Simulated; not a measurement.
Consider PbTiO3 in the cubic perovskite structure (space group Pm-3m, No. 221; a = 3.967 Å).

(Cell as relaxed with PBE.)

Levels (PAW, earlier PAW set): PBE (420 eV, without spin-orbit coupling); PBEsol (420 eV, no SOC).

Each level relaxes its own structure.

| base | PBE | PBEsol |
|---|---|---|
| volume per atom | 12.48 Å³ | 12.04 Å³ |
| lattice parameter a | 3.967 Å | 3.920 Å |
| band gap | 1.66 eV | 1.58 eV |

One thing is altered: a hydrostatic pressure of 0.9 GPa.

| quantity | PBE | PBEsol |
|---|---|---|
| lattice parameter a | 3.960 Å | 3.914 Å |
| hole mass | 0.24 mₑ along k, 0.77 mₑ across (at X) | 0.22 mₑ along k, 0.74 mₑ across (at X) |

PBE's lattice parameter a lies 0.046 Å above PBEsol's (1.2 %). Neither level is exact; PBEsol is the comparison here, not a measurement.

Spin-orbit coupling, missing from the scalar runs, can matter with Pb. Load acts through the strain it causes; cell and atoms are relaxed under it. Effective masses come from finite differences of ±0.01 Å⁻¹. Along k means along the line from Γ to the band edge. Whether these cells are dynamically stable was not tested. All final runs are without spin polarisation. Many cubic perovskites are stable only at high temperature; tilts and polar distortions were not tested. This is not the structure that PbTiO3 has at room temperature and ambient pressure.
